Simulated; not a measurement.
A 63-atom cell of S vacancy (broken-bond start) in zinc-blende ZnS, charge +1, off equilibrium (a step of a relaxation). These are PBE, PAW (plane waves to 420 eV) values and carry that method's errors. 2×2×2 shifted k-points, spin-polarised from a moment of 1 μB. The relaxation began from host sites with small random moves, but with one Zn neighbour pushed 0.95 Å away from the vacancy. Other starts of this defect can end lower.

```
63
Lattice="10.887 0.000 0.000 0.000 0.000 -10.887 0.000 10.887 0.000" Properties=species:S:1:pos:R:3 pbc="T T T"
Zn     0.009    -0.001     0.000
Zn    -0.534     2.127    -3.234
Zn     2.730     2.749     0.053
Zn     2.717    -0.002    -2.729
S      1.363     1.408    -4.120
S      4.047     1.315    -1.376
S      4.082     4.025    -4.099
Zn     0.029     5.493    -0.018
Zn    -0.007     8.160    -2.719
Zn     2.726     8.172     0.004
Zn     2.670     5.436    -2.693
S      1.362     9.518    -1.363
S      1.350     6.853    -4.049
S      4.068     6.795    -1.418
S      4.078     9.523    -4.090
Zn    -0.003    -0.004    -5.451
Zn     0.000     2.727    -8.172
Zn     2.728     2.728    -5.442
Zn     2.713     0.001    -8.163
S      1.366     4.085    -6.798
S      1.349     1.307    -9.549
S      4.090     1.357    -6.801
S      4.098     4.062    -9.472
Zn     0.005     5.449    -5.438
Zn    -0.003     8.165    -8.157
Zn     2.730     8.163    -5.440
Zn     2.720     5.452    -8.166
S      1.363     9.518    -6.806
S      1.309     6.803    -9.557
S      4.079     6.797    -6.803
S      4.082     9.517    -9.526
Zn     5.435    -0.001    -0.001
Zn     5.448     2.728    -2.718
Zn     8.174     2.723    -0.002
Zn     8.168    -0.008    -2.719
S      6.803     4.086    -1.369
S      6.812     1.356    -4.081
S      9.539     1.325    -1.407
S      9.516     4.122    -4.127
Zn     5.452     5.444    -0.003
Zn     5.444     8.163    -2.713
Zn     8.159     8.160     0.002
Zn     8.165     5.437    -2.715
S      6.808     9.534    -1.359
S      6.800     6.804    -4.090
S      9.569     6.771    -1.387
S      9.528     9.520    -4.089
Zn     5.444    -0.008    -5.447
Zn     5.447     2.714    -8.162
Zn     8.166     2.729    -5.449
Zn     8.161     0.005    -8.160
S      6.813     4.086    -6.806
S      6.808     1.353    -9.528
S      9.530     1.367    -6.799
S      9.572     4.059    -9.557
Zn     5.448     5.441    -5.436
Zn     5.446     8.174    -8.165
Zn     8.159     8.171    -5.443
Zn     8.164     5.452    -8.168
S      6.796     9.530    -6.804
S      6.797     6.801    -9.522
S      9.529     6.813    -6.802
S      9.531     9.530    -9.520
```

### Question
Which atoms (counted from 1) feel the largest forces, and how much energy is released by the end of this relaxation?

### Answer

| atom | Fx | Fy | Fz | size (eV/Å) |
|---|---|---|---|---|
| Zn2 | 0.42 | 1.32 | -0.32 | 1.42 |
| S38 | -0.51 | -0.16 | 1.10 | 1.22 |
Relaxation lowers the energy by 0.65 eV.
